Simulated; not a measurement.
Coverage and cell size: F in 1x1 and 2x2 cells of the (001) surface of tetragonal WSi2 (cut with top plane Si), one adsorbate a cell. Energies against ½ F2(g), without zero-point or thermal terms. Symmetry holds F over its starting site while its height relaxes, so the bridge and over-W sites need not be stable minima.

All values below come from PBE (plane waves to 420 eV, PAW).

```csv
"site, area an adsorbate",atoms,E_ads (eV),height (Å),Δ work function (eV),rough cost
"bridge Si-Si (span 3.2 Å), 10 Å²",7,___,1.34,1.50,about 80 core-seconds (a rough figure)
"bridge Si-Si (span 3.2 Å), 42 Å²",25,-2.93,1.46,___,very roughly 15 core-minutes
"over W at depth 1.3 Å, 10 Å²",7,-2.45,1.07,1.81,about 30 core-seconds (a rough figure)
"over W at depth 1.3 Å, 42 Å²",25,-2.90,0.98,0.32,very roughly 5 core-minutes
"top Si, 10 Å²",7,___,1.61,2.15,very roughly 30 core-seconds
"top Si, 42 Å²",25,___,1.64,0.56,roughly 5 core-minutes
```

Question: What belongs in the gaps?

Answer: 
- bridge Si-Si (span 3.2 Å), 10 Å², E_ads (eV): -2.84
- bridge Si-Si (span 3.2 Å), 42 Å², Δ work function (eV): 0.22
- top Si, 10 Å², E_ads (eV): -4.31
- top Si, 42 Å², E_ads (eV): -4.35
